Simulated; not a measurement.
GaN (I-4m2), r2SCAN with spin-orbit coupling, rigid bands: Condition of this run: biaxial stress in (001) of 12 GPa (compression positive) (the target of the relaxation). band gap 2.27 eV, N_c = 2.22e18 cm⁻³ and N_v = 7.00e19 cm⁻³ at 300 K, conductivity masses along y (a = (0.00, 2.16, 2.34) Å; b = (2.16, 0.00, 2.34) Å; c = (2.16, 2.16, 0.00) Å) of 0.193 mₑ (electrons) and 0.620 mₑ (holes). Take k_BT = 0.02585 eV.

Question: What thermal injection velocity √(2k_BT/πm) limits a ballistic channel along the direction named?

Answer: 1.22e7 cm/s for electrons and 6.83e6 cm/s for holes, a ratio of √(m_h/m_e) = 1.79, for dilute carriers.

Question: Find the intrinsic carrier density and the intrinsic Fermi level.

Answer: n_i = √(N_c N_v) exp(−E_g/2k_BT) = 1.25e19 × exp(−43.90) = 1.1e0 cm⁻³. The level lies (k_BT/2) ln(N_v/N_c) = 45 meV from mid-gap (positive towards the conduction band). Each 0.1 eV added to the gap lowers n_i by a factor of 6.9.

Question: A film of it is 3 nm thick, with its normal along the direction named. Estimate the confinement energies in an infinite well.

Answer: ħ²π²/(2m t²) = 0.376 eV·nm²/(m/mₑ × t²) gives 216 meV for electrons and 67.4 meV for holes, so the gap would widen to about 2.55 eV. Finite barriers and nonparabolic bands lower this, and with several valleys or bands the heaviest mass along the normal sets the lowest level, not this average.

Rigid, parabolic bands with the computed gap; masses take one relaxation time for all states. Geometry: cell and atoms relaxed with PBEsol.
